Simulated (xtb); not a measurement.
xtb 6.7.1, GFN1-xTB: Mn(k2OAc)(nacnac)(OH2)2, charge 0, multiplicity 6, 36 atoms. The geometry is a generated start, not checked to be a minimum at this level.

```json
{
  "method": "GFN1-xTB",
  "--acc": "1 (default)",
  "--etemp (K)": "300 (default)",
  "detailed input (--input)": "none: ANC optimiser, Lindh (1995) Hessian, microcycle=20, maxdispl=1.0, hlow=0.01 (default)",
  "basis_functions": "110",
  "valence_electrons": "97"
}
```

Charge 0 and multiplicity 6 are set for this test and not shown to be the ground state. GFN-xTB has no spin term: --uhf 5 sets the occupations alone.

The structure is relaxed from this start with --opt LEVEL for the levels crude, sloppy, loose, lax, normal, tight, vtight, extreme, once each. Up to the end of the extreme run atoms move by at most 1.0 Å along an axis.

What is the loosest level that ends within 5 meV of the extreme run, and how many cycles does it take?

lax: 36 cycles against 68, ending 2.2 meV above.

```csv
level,cycles,energy above the extreme run (meV),gradient norm (eV/Å)
crude,11,59,0.46
sloppy,19,21,0.27
loose,22,18,0.11
lax,36,2.2,0.12
normal,42,0.53,0.048
tight,48,0.18,0.011
vtight,68,under 0.01,0.0018
extreme,68,—,0.0018
```
